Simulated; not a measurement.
The parent structure is K in the bcc (W type) structure (space group Im-3m, No. 229; relaxed with 0.1 eV smearing).

```
K
1.0
   -2.64407     2.64407     2.64407
    2.64407    -2.64407     2.64407
    2.64407     2.64407    -2.64407
K
1
Cartesian
  0.00000   0.00000   0.00000
```

Cartesian axes are those of the cell as printed.

All numbers come from PBE, no spin-orbit coupling, earlier PAW set.

One thing is altered: uniaxial strain ε_zz = +1.56 %, all other strain components held at zero, atoms relaxed at fixed cell.

**Question.** Estimate the effect on the stress and energy relative to the base.

**Answer.** The stress (xx, yy, zz, yz, xz, xy; compression positive) is (-0.1, -0.1, -0.1, 0.0, 0.0, 0.0) GPa; the energy stays essentially unchanged.

Whether these cells are dynamically stable was not tested.
